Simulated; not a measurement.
**Elastic constant C11 of wurtzite BN (high-pressure phase) at several levels of theory**

No measured value is used here.

```json
[
 {"level (code)": "LDA", "value (GPa)": "988", "cell (Å³/atom)": "5.76"},
 {"level (code)": "PBE", "value (GPa)": "923", "cell (Å³/atom)": "5.97"},
 {"level (code)": "PBEsol", "value (GPa)": "949", "cell (Å³/atom)": "5.88"},
 {"level (code)": "r²SCAN", "value (GPa)": "977", "cell (Å³/atom)": "5.90"},
 {"level (code)": "PBE0", "value (GPa)": "?", "cell (Å³/atom)": "5.83"}
]
```

Some entries are withheld; supply them.


- PBE0, value (GPa): 1000

Each level is taken at its own relaxed cell. Cutoffs and k meshes differ between the levels. The program's density-functional and Hartree–Fock values are scalar-relativistic unless marked +SOC, with PAW data made under PBE.
